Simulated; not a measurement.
Given:

End structure of a thin layer of composition WS2 (3 atoms a cell, 3.2 Å from the lowest to the highest atom), a constructed model, named by its composition alone, at the in-plane lattice given:

```
CELL_PARAMETERS angstrom
      3.15320     0.00000     0.00000
     -1.57660     2.73075     0.00000
      0.00000     0.00000    20.50000
ATOMIC_POSITIONS crystal
  S  0.33333 0.66667 0.38990
  W  0.66667 0.33333 0.46689
  S  0.33333 0.66667 0.54388
```

Model: 3-atom slab, 9x9x1 mesh, Fermi-Dirac 0.025 eV, dipole correction, all atoms relaxed; symmetry of the start imposed; no spin, no spin-orbit, no U.

Task: Give the gap of the slab on its k-mesh at the level the program with PBE with D3(BJ) dispersion.

Result: 1.95 eV

Task: Give the highest filled level below the top vacuum level at the level PBE with D3(BJ) dispersion.

Result: 5.68 eV
